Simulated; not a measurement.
Start from TiS2 in the CdI2 type structure (space group P-3m1, No. 164; layered, stacked along the Cartesian z axis).

```
CELL_PARAMETERS angstrom
      3.29803     0.00000     0.00000
     -1.64902     2.85618     0.00000
      0.00000     0.00000     5.34013
ATOMIC_POSITIONS crystal
  Ti 0.00000 0.00000 0.00000
  S  0.33333 0.66667 0.26875
  S  0.66667 0.33333 0.73125
```

The other end (x = 1) is TiRu2 (space group P-3m1, No. 164; a hypothetical phase, not in the database extracts checked): 13.80 Å³/atom, gap zero; this end may not be an ambient phase.

Calculations: PBEsol-D3(BJ), spin-orbit coupling left out.

Base values:

```
Quantity                         Value
-----------------------------  -------
Shortest interatomic distance  2.384 Å
Band gap                          zero
```

Now apply this change: Ru replaces 50.0 % of the S, ordered in a cell of 6 atoms (starting symmetry P-3m1) and fully relaxed.

Starting cell:

```yaml
crystal:
  lattice:
    - [-1.59893, -2.76944, 0.00000]
    - [-1.59893, 2.76944, 0.00000]
    - [0.00000, 0.00000, -10.35589]
  atoms:
    - { symbol: Ti, position: [0.00000, 0.00000, 0.00000] }
    - { symbol: Ti, position: [0.00000, 0.00000, 0.50000] }
    - { symbol: S, position: [0.66667, 0.33333, 0.86562] }
    - { symbol: Ru, position: [0.66667, 0.33333, 0.36562] }
    - { symbol: S, position: [0.33333, 0.66667, 0.63438] }
    - { symbol: Ru, position: [0.33333, 0.66667, 0.13438] }
```

Question: Estimate the effect on the mixing energy.

Answer: The mixing energy comes out as +0.20 eV/atom (to 0.01 eV only: unlike meshes or grids) (against an end that may be hypothetical).

Question: Predict the new shortest interatomic distance.

Answer: The shortest interatomic distance shrinks by 0.059 Å, from 2.384 Å to 2.325 Å.

Question: What happens to the deviation of the volume from the linear?

Answer: The deviation of the volume from the linear (Vegard-type) interpolation comes out as -3.3 %.

Question: How does this affect the band gap?

Answer: The band gap remains zero.

Each cell is one ordered arrangement of few atoms, which overstates ordering effects compared with a random alloy. No phonon test of stability was made. The final runs are not spin-polarised. TiRu2 changed shape or symmetry markedly on relaxing and may have left the parent's structure type. Under x(Ru) = 0.5, 6 atoms, P-3m1 the cell changed shape so far that it is another structure. The program warned that a D3 coordination switch lies within reach, so dispersion energies are less smooth here. The zero or small gap of TiS2 can change with the level of theory.
